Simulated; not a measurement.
We consider antifluorite Na2S, described by PBEsol (plane waves, PAW).

Settings: plane-wave cutoff 520 eV, 10×10×10 k mesh, scalar-relativistic PAW data made under PBE.

Cell (relaxed at this level):

```cif
data_Na8S4
_chemical_formula_sum 'Na8 S4'
_space_group_name_H-M_alt 'Fm-3m'
_space_group_IT_number 225
_space_group_name_Hall '-F 4 2 3'
_cell_length_a 6.50143
_cell_length_b 6.50143
_cell_length_c 6.50143
_cell_angle_alpha 90.000
_cell_angle_beta 90.000
_cell_angle_gamma 90.000
loop_
_atom_site_label
_atom_site_type_symbol
_atom_site_symmetry_multiplicity
_atom_site_Wyckoff_symbol
_atom_site_fract_x
_atom_site_fract_y
_atom_site_fract_z
_atom_site_occupancy
Na1 Na 8 c 0.25000 0.25000 0.25000 1
S1 S 4 a 0.00000 0.00000 0.00000 1
```
(The calculation used a cell of 3 atoms; values per cell refer to that cell.)

### Question
Estimate the Young modulus, elastic constant C44, elastic constant C12 and elastic constant C11 that the calculation returns.

### Answer

* **Young modulus**: 45.8 GPa
* **elastic constant C44**: 17.8 GPa
* **elastic constant C12**: 16.5 GPa
* **elastic constant C11**: 55.5 GPa

Elastic constants are with the ions relaxed.

The computed numbers hold no vibrational or temperature effects.

Computing time: very roughly 4 core-minutes.
